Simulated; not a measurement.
The parent structure is PbTiO3 in the cubic perovskite structure (space group Pm-3m, No. 221; a = 3.966 Å). Axes: x, y, z lie along the cube axes.

Structures relaxed with PBE, PAW, 420 eV (without spin-orbit coupling).

Base:

Simulated powder pattern, Cu Kα, λ = 1.54184 Å (kinematic, ideal powder, no thermal factors, no anomalous dispersion; the 10 strongest lines at most, above 2 %, up to 2θ = 90°):

```tsv
2θ (°)	I/Imax (%)	hkl
22.41	40	(100)
31.91	100	(110)
39.34	29	(111)
45.75	30	(200)
51.52	21	(210)
56.86	40	(211)
66.70	18	(220)
71.34	11	(300)
75.85	18	(310)
80.27	11	(311)
```

The change: the symmetric strain tensor [0.0279 0.0088 0.0062; 0.0088 -0.0147 0.0008; 0.0062 0.0008 -0.0072], atoms relaxed at fixed cell.

Question: How do the reflections move or split?

Answer: 
Simulated powder pattern, Cu Kα, λ = 1.54184 Å (kinematic, ideal powder, no thermal factors, no anomalous dispersion; the 10 strongest lines at most, above 2 %, up to 2θ = 90°):

| 2θ (°) | I/Imax (%) | hkl |
|---|---|---|
| 21.80 | 81 | (100) |
| 22.58 | 75 | (001) |
| 22.76 | 74 | (010) |
| 31.39 | 100 | (101) |
| 31.43 | 100 | (110) |
| 31.79 | 97 | (1 0 -1) |
| 32.00 | 95 | (1 -1 0) |
| 32.25 | 93 | (011) |
| 32.30 | 93 | (0 1 -1) |
| 44.45 | 62 | (200) |

The indices refer to the base's conventional cell; one index is shown for lines that coincide. The space group is now P-1 (No. 2).

No phonon test of stability was made. The final runs are not spin-polarised. Many cubic perovskites are stable only at high temperature; tilts and polar distortions were not tested. This is not the structure that PbTiO3 has at room temperature and ambient pressure.
